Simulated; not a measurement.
## How far PBE and r2SCAN part for KBr, strain tensor (xx, yy, zz, yz, xz, xy) = (−1.60, +1.07, +0.78, +0.24, −0.35, −0.27) %

The parent structure is KBr in the rock salt structure (space group Fm-3m, No. 225; a = 6.7052 Å). Axes: x, y, z lie along the cube axes.

(Cell as relaxed with PBE.)

Levels (PAW): PBE (420 eV, spin-orbit coupling left out); r2SCAN (500 eV, no SOC).

Each level relaxes its own structure.

```tsv
base	PBE	r2SCAN
volume per atom	37.68 Å³	36.07 Å³
lattice parameter a	6.705 Å	6.608 Å
band gap	4.31 eV	5.07 eV
```

It is then changed as follows: strain tensor (xx, yy, zz, yz, xz, xy) = (−1.60, +1.07, +0.78, +0.24, −0.35, −0.27) %; the atoms relax in the strained cell.

```tsv
quantity	PBE	r2SCAN
energy relative to the base (free energy F)	+1.4 meV/atom	+1.8 meV/atom
stress (xx, yy, zz, yz, xz, xy; compression positive)	(0.44, -0.26, -0.19, -0.02, 0.04, 0.03) GPa	(0.60, -0.34, -0.25, -0.02, 0.04, 0.03) GPa
band gap	4.29 eV	5.04 eV
gap character	direct at Γ	direct at Γ
```

PBE's energy relative to the base lies 0.4 meV/atom below r2SCAN's; PBE's band gap lies 0.75 eV below r2SCAN's; the two agree on the gap character. Neither level is exact; r2SCAN is the comparison here, not a measurement.

No phonon test of stability was made. k-point labels follow each cell's own Brillouin zone.
